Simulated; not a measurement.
Consider this model of amorphous Si₂₄O₄₈H₂.

```
HO24Si12
1.0
   10.37310    -0.29539     0.01400
   -0.29539    10.58675    -0.02722
    0.01400    -0.02722    10.09808
Si O H
24 48 2
Cartesian
  9.51911   0.66847   2.49842
  7.04054   0.69041   8.06618
  6.35479  10.27110   3.26438
  0.83897   4.14315   6.24486
  3.84295   4.16752   7.35153
  5.84396   7.84473   9.66656
  4.71980   0.08213   9.49305
  3.08699   6.06503   2.75207
  9.81039  -0.23589   9.54932
  2.58465   4.59372   0.14362
  3.09465   3.20662   2.67156
  1.30379   1.52874   4.56806
  5.26019   9.34375   6.02337
  8.93198   7.44652   9.76202
  2.01907   9.50470   6.10346
  8.81250   6.41368   2.63105
  5.89074   7.23000   2.45135
  5.59250   6.55832   6.97634
  8.70954   3.51831   1.55178
  2.36289   0.17607   8.96373
  6.07207   2.48541   2.91504
 10.00490   4.56363   9.03477
  6.47970   3.13821   6.14098
  0.80100   6.96331   4.56677
  3.60750   9.38338   6.00399
  2.56298   2.02194   3.64978
  2.44299   3.28242   1.15332
  6.05641   8.84087   2.57351
  0.87220   0.80748   9.09040
  5.96420   9.95544   7.38016
  8.53289   0.29072   8.70445
  8.23944   0.03584   3.26182
  6.32929   2.58658   4.50430
  1.12901   4.91163   9.64487
  5.05217   9.24709   9.93398
  6.02288   1.06973   9.34428
  7.45210   8.00705   9.39253
  9.44276   6.11381   8.99393
  2.80986   4.61479   3.44851
  4.68020   3.14120   2.42762
  3.73461   0.56922   8.15343
 10.13497   3.95453   7.51275
  5.63599   7.78038   5.87223
  3.21034   0.03747   0.27004
  4.32295   5.57396   6.65301
  9.22441   4.86931   2.31188
  1.15454   8.24333   5.57033
  5.72760   6.90133   0.86527
  4.88214   3.02133   6.86211
  7.15820   3.22756   1.92110
  0.75104   5.56267   5.40653
  9.65569  -0.09438   1.05532
  0.35349   0.70318   3.53531
  0.55234   2.79442   5.31000
  9.02739   3.67152  10.03115
  9.09048   7.31282   1.28024
  9.86515   8.73668   9.21808
  1.66135   9.39906   7.85028
  7.05048   5.90081   7.09883
  5.09954   7.21257   8.40018
  2.99095   5.86950   1.11930
  1.92883   7.02488   3.38410
  2.32825   3.88239   6.81260
  5.92649   0.89201   2.47800
  9.54829   2.25985   2.16013
  1.78274   0.38066   5.66966
  5.81358  10.20850   4.78596
  7.23423   6.51044   3.03751
  4.53913   6.68122   3.16962
  7.22526   1.81056   6.94604
  3.65290   4.29880   9.01440
  9.72705   6.94768   3.87391
  7.08940   4.92797   6.65261
  0.77575   8.99625   8.14338
```

Methods: PBE, scalar-relativistic without spin-orbit coupling; r2SCAN, scalar-relativistic without spin-orbit coupling; HSE06, scalar-relativistic without spin-orbit coupling. Neutral PBE cell, which sets geometry, pressure and energy: sampling: a 2×2×2 Γ-centred mesh; Fermi-Dirac width 0.02 eV; no spin polarisation. The usual formal charges leave 2 electrons over, so the level spacing at the Fermi energy parts defect or band states and needn't be the band gap. Exact exchange is cut at the faces of this 10 Å cell, which leaves hybrid gaps a finite-size error.

A CHGNet melt-quench gave the starting glass, which DFT then relaxed. O atoms were pushed apart under 1.9 Å during the dynamics, to hinder bonds among them. The hot cell started wider than the set density and was brought back towards it in steps. It is the lowest in DFT energy of 2 quenches. It is a model cell: composition and starting density were chosen by hand, and all elements were melted together. No dispersion term was used. A short ab initio anneal came between quench and relaxation. Its density started from a set value of 2.16 and ended at 2.16 g/cm³. The quench (nominally 390 K/ps over its main leg) was far faster than any real one, so the model tends to hold more defects than a real film. One small periodic cell is one sample of the glass; other quenches scatter about these values. The volume was held where the preparation left it and the shape relaxed. Cycles of charging lowered its energy after that relaxation.

Give the pressure, the energy against reference phases and the spacing of the highest filled and lowest empty levels.


| Quantity | Value |
|---|---|
| Pressure on a 2×2×2 Γ-centred mesh | -1.32 GPa |
| Largest force and stress component on that mesh (the relaxation ran on the zone centre alone) | 0.18 eV/Å and 2.5 GPa |
| Energy relative to alpha cristobalite + H2 gas (lowest mix at this level among the phases computed, not always the ambient ones) | 0.137 eV/atom |
| Level spacing at the Fermi energy on a 2×2×2 Γ-centred mesh (PBE) | 1.54 eV |
| Level spacing at the Fermi energy at the zone centre (PBE) | 1.67 eV |
| Level spacing at the Fermi energy at the zone centre (r2SCAN) | 2.03 eV |
| Level spacing at the Fermi energy at the zone centre (HSE06) | 2.72 eV |
| Distance between the nearest levels spread over more than a fifth of the atoms or a third of the atoms of their main element (six at least) (PBE, zone centre) | 5.11 eV |

At PBE and the zone centre, how localised are the states just below and above the Fermi level (participation number: the atoms over which a state spreads)?

The highest filled state is spread over 5.1 atoms' worth, largest on Si23, with weights by element (charge in smoothed Voronoi cells) O 0.40, Si 0.38, H 0.22. The lowest empty state is spread over 29.5 atoms' worth, largest on Si20, with weights by element (charge in smoothed Voronoi cells) O 0.62, Si 0.34, H 0.04.

At PBE the levels at the filled edge of the gap are localised (band-tail or defect states), and the nearest spread-out levels lie 5.1 eV apart at the zone centre.

Bonds are counted up to Si-Si 2.60 Å, Si-O 1.96 Å, Si-H 1.70 Å, O-O 1.58 Å, O-H 1.16 Å, H-H 0.90 Å. Two cations that share two anions don't count as bonded, nor two that share one unless they lie closer than Si-Si 2.38 Å.

Added carriers, by the program with PBE, scalar-relativistic without spin-orbit coupling on the zone centre alone. Charged cells keep the cell fixed and stand in a uniform background, with no image correction, at a width of 0.01 eV; where the count is odd the moment is locked at 1 μB, unless the neutral cell bore moments. Each starts from the undistorted neutral geometry alone. PBE's self-interaction favours spread-out carriers, so it can miss traps that a hybrid finds.

What happens at PBE when the cell takes an extra electron and the atoms relax?

Relaxation lowers the charged cell by 1.13 eV. The largest moves are O44 0.73 Å, Si20 0.62 Å, O41 0.51 Å, H74 0.32 Å. Bonds broken: Si20-O58. The moves and the broken bond centre on Si20, which points to an electron trapped there. The highest filled level spreads over 5.2 atoms' worth, most on Si23 (weight 0.35), but that resembles the level already filled in the neutral cell, so it doesn't show where the added electron sits. Made neutral again at that geometry, the cell lies +1.53 eV from the neutral start (a closed shell was imposed there, with levels 0.13 eV apart, so this is an upper bound).

What happens at PBE when the cell takes a hole and the atoms relax?

Relaxation lowers the charged cell by 0.95 eV. The largest moves are Si23 0.27 Å, H73 0.13 Å, O59 0.08 Å, O60 0.08 Å. The level that was emptied spreads over 5.4 atoms' worth, most on Si23 (weight 0.35): a localised (trapped) carrier, which neighbours of that atom can share. No bond crosses its cut-off with a change of over 0.15 Å. Made neutral again at that geometry, the cell lies +0.76 eV from the neutral start.

Ahead of the cycles of charging, a PBE run started with 1 μB on atoms that lack a bond or may hold spare charge lost its moments; other starts weren't tried.
